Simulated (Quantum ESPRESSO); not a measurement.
Worked example: self-consistent single point of Mg14AlSb (P-6m2, 16 atoms in the cell) in Quantum ESPRESSO

Method of the run: LDA (PZ), GBRV 1.5 ultrasoft (LDA) pseudopotentials (plane waves; Quantum ESPRESSO).

This input was run:

```fortran
&CONTROL
   calculation = 'scf'
   prefix = 'scf'
   outdir = './tmp/'
   pseudo_dir = './'
   tprnfor = .true.
   tstress = .true.
/
&SYSTEM
   ibrav = 4
   celldm(1) = 12.312006783
   celldm(3) = 1.61783689646
   nat = 16
   ntyp = 3
   ecutwfc = 40
   ecutrho = 200
   occupations = 'smearing'
   smearing = 'marzari-vanderbilt'
   degauss = 0.019992
/
&ELECTRONS
   conv_thr = 1.0d-9
   mixing_beta = 0.4
/
ATOMIC_SPECIES
Mg    24.3050  mg_lda_v1.4.uspp.F.UPF
Al    26.9815  al_lda_v1.uspp.F.UPF
Sb   121.7600  sb_lda_v1.4.uspp.F.UPF
ATOMIC_POSITIONS {crystal}
Mg    0.000310000    0.500155000    0.000000000
Mg    0.499845000    0.999690000    0.000000000
Mg    0.499845000    0.500155000    0.000000000
Mg    0.999200000    0.499600000    0.500000000
Mg    0.500400000    0.000800000    0.500000000
Mg    0.500400000    0.499600000    0.500000000
Mg    0.167240000    0.832760000    0.247320000
Mg    0.665520000    0.832760000    0.752680000
Mg    0.167240000    0.334480000    0.247320000
Mg    0.167240000    0.832760000    0.752680000
Mg    0.665520000    0.832760000    0.247320000
Mg    0.167240000    0.334480000    0.752680000
Mg    0.666666667    0.333333333    0.250290000
Mg    0.666666667    0.333333333    0.749710000
Al    0.000000000    0.000000000    0.000000000
Sb    0.000000000    0.000000000    0.500000000
K_POINTS {automatic}
6 6 3  0 0 0
```

The program printed (abridged):

```
     G-vector sticks info
     --------------------
     sticks:   dense  smooth     PW     G-vecs:    dense   smooth      PW
     Sum        2077    1663    463               124925    89295   13129

     bravais-lattice index     =            4
     lattice parameter (alat)  =      12.3120  a.u.
     unit-cell volume          =    2614.8809 (a.u.)^3
     number of atoms/cell      =           16
     number of atomic types    =            3
     number of electrons       =       158.00
     number of Kohn-Sham states=           95
     kinetic-energy cutoff     =      40.0000  Ry
     charge density cutoff     =     200.0000  Ry
     scf convergence threshold =      1.0E-09
     mixing beta               =       0.4000
     number of iterations used =            8  plain     mixing
     Exchange-correlation=  SLA  PZ   NOGX NOGC
                           (   1   1   0   0   0   0   0)

     crystal axes: (cart. coord. in units of alat)
               a(1) = (   1.000000   0.000000   0.000000 )
               a(2) = (  -0.500000   0.866025   0.000000 )
               a(3) = (   0.000000   0.000000   1.617837 )

     reciprocal axes: (cart. coord. in units 2 pi/alat)
               b(1) = (  1.000000  0.577350 -0.000000 )
               b(2) = (  0.000000  1.154701  0.000000 )
               b(3) = (  0.000000 -0.000000  0.618109 )

     ./mg_lda_v1.4.uspp.F.UPF
     Pseudo is Ultrasoft, Zval = 10.0
     Using radial grid of  821 points,  7 beta functions with:
     Q(r) pseudized with  8 coefficients,  rinner =    1.200   1.200   1.200
                                                       1.200   1.200

     ./al_lda_v1.uspp.F.UPF
     Pseudo is Ultrasoft + core correction, Zval =  3.0
     Using radial grid of  893 points,  3 beta functions with:
     Q(r) pseudized with  8 coefficients,  rinner =    0.900   0.900   0.900
                                                       0.900   0.900

   [... lines left out ...]
        k(    2) = (   0.0000000   0.0000000   0.2060364), wk =   0.0370370
        k(    3) = (   0.0000000   0.1924501   0.0000000), wk =   0.1111111
        k(    4) = (   0.0000000   0.1924501   0.2060364), wk =   0.2222222
        k(    5) = (   0.0000000   0.3849002   0.0000000), wk =   0.1111111
        k(    6) = (   0.0000000   0.3849002   0.2060364), wk =   0.2222222
        k(    7) = (   0.0000000  -0.5773503   0.0000000), wk =   0.0555556
        k(    8) = (   0.0000000  -0.5773503   0.2060364), wk =   0.1111111
        k(    9) = (   0.1666667   0.2886751   0.0000000), wk =   0.1111111
        k(   10) = (   0.1666667   0.2886751   0.2060364), wk =   0.2222222
        k(   11) = (   0.1666667   0.4811252   0.0000000), wk =   0.2222222
        k(   12) = (   0.1666667   0.4811252   0.2060364), wk =   0.4444444
        k(   13) = (   0.3333333   0.5773503   0.0000000), wk =   0.0370370
        k(   14) = (   0.3333333   0.5773503   0.2060364), wk =   0.0740741

     Dense  grid:   124925 G-vectors     FFT dimensions: (  60,  60,  90)

     Smooth grid:    89295 G-vectors     FFT dimensions: (  50,  50,  81)

     Initial potential from superposition of free atoms

     starting charge     152.7950, renormalised to     158.0000
     Self-consistent Calculation

     iteration #  1     ecut=    40.00 Ry     beta= 0.40
     Davidson diagonalization with overlap
     ethr =  1.00E-02,  avg # of iterations =  6.6

     total energy              =   -1941.44502781 Ry
     estimated scf accuracy    <       4.14090358 Ry

     iteration #  2     ecut=    40.00 Ry     beta= 0.40
     Davidson diagonalization with overlap
     ethr =  2.62E-03,  avg # of iterations =  3.6

     total energy              =   -1940.84020860 Ry
     estimated scf accuracy    <       9.15324887 Ry

     iteration #  3     ecut=    40.00 Ry     beta= 0.40
     Davidson diagonalization with overlap
     ethr =  2.62E-03,  avg # of iterations =  2.9

     total energy              =   -1941.91268211 Ry
     estimated scf accuracy    <       1.75305406 Ry

   [... 7 blocks of this kind left out ...]

     iteration # 11     ecut=    40.00 Ry     beta= 0.40
     Davidson diagonalization with overlap
     ethr =  7.01E-12,  avg # of iterations =  2.4

     total energy              =   -1942.06147029 Ry
     estimated scf accuracy    <          1.2E-09 Ry

     iteration # 12     ecut=    40.00 Ry     beta= 0.40
     Davidson diagonalization with overlap
     ethr =  7.83E-13,  avg # of iterations =  2.4
     End of self-consistent calculation

          k = 0.0000 0.0000 0.0000 ( 11189 PWs)   bands (ev):

   -70.2654 -70.2642 -70.2642 -70.2148 -70.2148 -70.2137 -70.2137 -70.2137
   -70.2137 -70.0978 -70.0967 -70.0967 -70.0095 -70.0095 -37.7083 -37.7083
   -37.7016 -37.7010 -37.6942 -37.6920 -37.6920 -37.6853 -37.6853 -37.6584
   -37.6582 -37.6502 -37.6502 -37.6499 -37.6499 -37.6479 -37.6473 -37.6460
   -37.6460 -37.6455 -37.6455 -37.6378 -37.6378 -37.6376 -37.6376 -37.6375
   -37.6375 -37.5367 -37.5334 -37.5317 -37.5317 -37.5317 -37.5317 -37.5237
   -37.5195 -37.5195 -37.4433 -37.4431 -37.4419 -37.4419 -37.4418 -37.4418
   -23.4327 -23.4245 -23.4245 -23.4081 -23.4081  -4.3703  -1.3790  -0.3075
     0.7884   1.9907   1.9907   2.6711   2.7628   3.1687   3.1687   3.2358
     3.3625   3.3625   3.7071   3.7905   4.2594   4.2594   4.3088   4.7043
     4.7043   4.7200   4.7200   4.7804   6.3538   7.2320   7.5970   7.5970
     7.8036   7.8036   8.2263   8.2457   8.2457   8.5554   8.6767

          k = 0.0000 0.0000 0.2060 ( 11188 PWs)   bands (ev):

   -70.2654 -70.2642 -70.2642 -70.2148 -70.2148 -70.2137 -70.2137 -70.2137
   -70.2137 -70.0978 -70.0967 -70.0967 -70.0095 -70.0095 -37.7083 -37.7083
   -37.7016 -37.7010 -37.6942 -37.6920 -37.6920 -37.6853 -37.6853 -37.6584
   -37.6582 -37.6501 -37.6501 -37.6500 -37.6500 -37.6480 -37.6472 -37.6460
   -37.6460 -37.6456 -37.6456 -37.6379 -37.6378 -37.6376 -37.6376 -37.6376
   -37.6376 -37.5367 -37.5334 -37.5317 -37.5317 -37.5317 -37.5317 -37.5237
   -37.5195 -37.5195 -37.4432 -37.4431 -37.4418 -37.4418 -37.4418 -37.4418
   -23.4327 -23.4245 -23.4245 -23.4081 -23.4081  -4.3680  -1.4759  -0.0526
     0.8424   2.0166   2.0166   2.1069   2.3967   3.1956   3.1956   3.3201
     3.3201   3.3749   3.7397   3.7397   3.7768   4.0038   5.1470   5.2251
     5.2251   5.3911   5.5107   5.5107   5.5798   6.3825   6.3825   6.7392
     6.7392   6.8054   7.3438   8.7092   9.4915   9.4915  10.0561

   [... 12 blocks of this kind left out ...]

     the Fermi energy is     5.3215 ev

!    total energy              =   -1942.06147029 Ry
     estimated scf accuracy    <          2.7E-10 Ry
   [... lines left out ...]
     atom    4 type  1   force =    -0.00080617   -0.00046544    0.00000000
     atom    5 type  1   force =    -0.00000000    0.00093088   -0.00000000
     atom    6 type  1   force =     0.00080617   -0.00046544    0.00000000
     atom    7 type  1   force =     0.00058098   -0.00033543   -0.00237219
     atom    8 type  1   force =    -0.00058098   -0.00033543    0.00237219
     atom    9 type  1   force =    -0.00000000    0.00067086   -0.00237219
     atom   10 type  1   force =     0.00058098   -0.00033543    0.00237219
     atom   11 type  1   force =    -0.00058098   -0.00033543   -0.00237219
     atom   12 type  1   force =     0.00000000    0.00067086    0.00237219
     atom   13 type  1   force =     0.00000000    0.00000000   -0.00165653
     atom   14 type  1   force =    -0.00000000   -0.00000000    0.00165653
     atom   15 type  2   force =    -0.00000000   -0.00000000    0.00000000
     atom   16 type  3   force =    -0.00000000   -0.00000000    0.00000000

     Total force =     0.006949     Total SCF correction =     0.000056

          total   stress  (Ry/bohr**3)                   (kbar)     P=      -44.32
  -0.00028683  -0.00000000   0.00000000          -42.19       -0.00        0.00
  -0.00000000  -0.00028683  -0.00000000           -0.00      -42.19       -0.00
   0.00000000  -0.00000000  -0.00033019            0.00       -0.00      -48.57

   JOB DONE.
```

The run converged in 12 iterations.

The starting cell comes from a database of computed structures (which also holds hypothetical and non-ambient phases and stackings), without a prior relaxation at this level. Its lattice was rescaled by a random factor within 2.5 % of one. With a pressure of about -4 GPa the cell is away from its equilibrium volume at this level. Bands cross the Fermi energy (more levels lie below it at Γ than at the next k-point), so this cell is a metal at this level.

Cost on one core of a shared machine: roughly 4 min.
